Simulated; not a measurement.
Step 1 of the relaxation of O on the N site + Al on the Si site in beta Si3N4, charge 0: positions (Å) and forces (eV/Å). Level of theory: PBE, PAW (plane waves to 420 eV). 2×2×2 shifted k-points, no spin polarisation. The relaxation began from host sites, with small random moves.

```
84
Lattice="7.6637 0.0000 0.0000 0.0000 13.2739 0.0000 0.0000 0.0000 8.7798" Properties=species:S:1:pos:R:3:forces:R:3 pbc="T T T"
Al     0.1620     2.6866     0.7049    3.5547   -1.3882    0.8301
Si     1.3672     5.4438     0.7770    3.0957    2.5886   -1.4993
Si     1.6104     8.1781     2.1956   -0.1969    1.3963   -0.1122
Si     2.2267    11.7425     0.7403    0.0802    0.3235   -0.2125
Si     2.3898     1.1640     2.1648    1.1171    0.2879    1.1295
Si     3.5893     3.9179     2.2427    0.2860   -1.2515   -1.5536
Si     4.0530     9.3300     0.7254   -0.4153    0.6883    0.2437
Si     5.2275    12.1156     0.7381   -0.2841    0.0280   -0.1054
Si     5.4683     1.5266     2.1443   -0.9453    0.1715    0.6024
Si     6.0545     5.1310     0.7846   -2.1426   -1.1580   -1.6305
Si     6.2650     7.7978     2.1920    0.2040    0.8417    0.9924
Si     7.4439    10.5740     2.2009    0.1014    0.6007   -0.1121
O      0.0564     4.4444     0.7249   -1.9929    1.7893    0.2619
N     -0.0057     8.8563     2.1958    0.0771   -0.5746   -0.0512
N      1.0522     2.2001     2.2490    0.0402    0.5119   -0.2978
N      1.3898    11.2851     2.1996   -0.3935   -0.3017   -0.0713
N      1.4130     6.4799     2.2309   -0.2718   -1.7332   -1.6517
N      2.4187     0.2002     0.7301   -0.1458    0.0203   -0.2135
N      2.4478     8.6186     0.7395    0.2731    0.0547   -0.1582
N      2.8263     4.4199     0.6832   -2.1277    1.4964    2.9287
N      3.8388     2.2141     2.1896   -0.3276   -0.3873   -0.0785
N      3.8286    11.0691     0.7281    0.2162   -0.5053    0.0144
N      4.8606     8.8339     2.1893    0.1173   -0.2866    0.0277
N      5.2116     4.6176     2.2446    0.2035    0.3241   -2.2667
N      5.2564    13.0614     2.1933    0.0313   -0.0529   -0.1039
N      6.2603     6.8109     0.7802    0.1859    0.5077   -0.9365
N      6.2829     2.0450     0.7416   -4.1609   -1.8853   -1.6153
N      6.6368    11.0928     0.7317    0.1743   -0.2809    0.0552
Si     0.2549     2.7376     3.6435   -0.6975   -2.4454    0.2879
Si     1.3833     5.5298     3.6333    0.6500   -1.4798    1.3554
Si     1.6080     8.1794     5.1218   -0.1620    0.0971   -0.1842
Si     2.2311    11.7340     3.6532   -0.1800    0.8402    0.3087
Si     2.4394     1.1536     5.1175   -0.0763   -0.1088    0.2045
Si     3.6142     3.9355     5.1156    0.1284   -0.3806    0.4670
Si     4.0493     9.3353     3.6664    0.0535    0.1684   -0.2980
Si     5.2161    12.1125     3.6650   -0.0628    0.3385   -0.3232
Si     5.4285     1.5314     5.1235    0.4673    0.2155   -1.3219
Si     6.0306     5.1127     3.6061    1.5121   -0.0553    3.0233
Si     6.2752     7.8020     5.1296   -0.0431   -0.0797    0.1190
Si     7.4454    10.5841     5.1280    0.0944    0.0553   -0.2049
N      0.0539     4.4209     3.6319   -1.6635    1.8634   -0.3166
N      0.0007     8.8429     5.1152    0.0902    0.1809    0.0204
N      1.0340     2.1845     5.1174   -0.4390    0.7458    0.1517
N      1.3772    11.2947     5.1241   -0.0727   -0.2841   -0.0952
N      1.4229     6.4250     5.1170    0.0388    0.8772   -0.6219
N      2.4088     0.2128     3.6609    0.0472   -0.7293   -0.3599
N      2.4534     8.6242     3.6504   -0.0876   -0.1905    0.2905
N      2.8110     4.4473     3.6531   -0.8279    1.0864    0.4417
N      3.8292     2.2121     5.1129   -0.0718    0.2544    0.1288
N      3.8245    11.0571     3.6560    0.3136   -0.1871    0.0609
N      4.8608     8.8198     5.1161   -0.1238    0.0547    0.2612
N      5.2144     4.6537     5.1302    0.2313   -0.0306   -1.0482
N      5.2461    13.0739     5.1174   -0.0096   -0.4012    0.1238
N      6.2423     6.8489     3.6632   -0.0207   -0.3198   -0.3777
N      6.2681     1.9810     3.5999    0.8464    0.6214    1.6752
N      6.6299    11.0910     3.6594    0.1449   -0.2891    0.1493
Si     0.2556     2.7395     6.5833    0.1023   -2.8821    0.3820
Si     1.4199     5.5009     6.5392   -0.1127   -0.4152    1.9135
Si     1.6136     8.1738     8.0490   -0.3098    0.8681    0.1706
Si     2.2182    11.7388     6.5873    0.1972    0.7886    0.0452
Si     2.4164     1.2135     8.0637    1.2661   -2.0668   -0.5947
Si     3.5754     3.9031     8.0679    1.5178   -0.2038   -1.7489
Si     4.0379     9.3329     6.5856    0.1903    0.2977   -0.2904
Si     5.2289    12.1143     6.5792   -0.4244   -0.0300   -0.0149
Si     5.4402     1.4887     8.0089   -0.0353    1.3173    1.8600
Si     6.0663     5.0456     6.5694   -0.0733    1.5415    0.4009
Si     6.2649     7.7958     8.0490    0.3412    0.0037   -0.2601
Si     7.4552    10.5768     8.0540   -0.0773    0.2989    0.0136
N      0.0286     4.4178     6.6372   -0.3384    1.1624   -0.1482
N     -0.0022     8.8490     8.0569   -0.1018   -0.1297    0.0616
N      1.0849     2.1721     8.0395   -1.7681    1.7930   -1.8684
N      1.3848    11.2944     8.0542   -0.2359   -0.3309   -0.0075
N      1.4016     6.4890     8.0546   -0.2486   -2.8432    0.3916
N      2.4131     0.2090     6.5923    0.0860   -0.1607    0.0105
N      2.4471     8.6174     6.5780    0.0737   -0.0348    0.1543
N      2.8084     4.4491     6.5921   -0.1790    0.2250   -0.3732
N      3.8322     2.2074     8.0557    0.4941   -0.1644   -0.1721
N      3.8234    11.0599     6.5869    0.2858   -0.2033   -0.0517
N      4.8553     8.8343     8.0461    0.2863   -0.4816    0.1759
N      5.1829     4.6938     8.0203    0.9521   -0.1787    1.7925
N      5.2490    13.0645     8.0417    0.0715   -0.6942    0.1966
N      6.2480     6.8486     6.5864    0.0195   -0.8725    0.0721
N      6.2726     1.9264     6.5845    1.4303    1.3029   -0.4742
N      6.6295    11.0784     6.5887    0.1570   -0.1513    0.0299
```

The cell's energy here lies 2.39 eV above the relaxed end, reached after 6 steps.
